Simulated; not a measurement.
A 54-atom cell of (Si,Ge) started in the diamond structure, site fractions Si 0.185, Ge 0.815, short-range order -0.04 among the nearest mixed sites of the first mixed sublattice (0 is random, a negative value favours unlike neighbours), space group P1 at the end. The mixed sublattice has 54 sites.

The mixing enthalpy is taken against the end members in the diamond type, relaxed in the same cell and mesh.

All values below come from PBE (plane waves to 420 eV, PAW). Scalar-relativistic, without spin–orbit coupling; PBE gaps are too small against experiment. Its k-point mesh 2×2×2 shifted by 0.5, 0.5, 0.5, Fermi–Dirac width 0.01 eV.

```json
[
 {"cell": "Si", "energy at zero smearing (eV)": "-34333.752"},
 {"cell": "Ge", "energy at zero smearing (eV)": "-231929.120"},
 {"cell": "Ge22Si5", "energy at zero smearing (eV)": "-195336.753"}
]
```

Work out the mixing enthalpy per mixed site and the interaction parameter Ω of a regular solution.

With x = 44/54 of the second end member, ΔH = [-195336.753 − 10/54 × (-34333.752) − 44/54 × (-231929.120)] / 54 = 11.7 meV against the separate end members. Ω = ΔH / x(1 − x) = 78 meV, which puts the top of the miscibility gap of this model at Ω / 2k = 450 K.
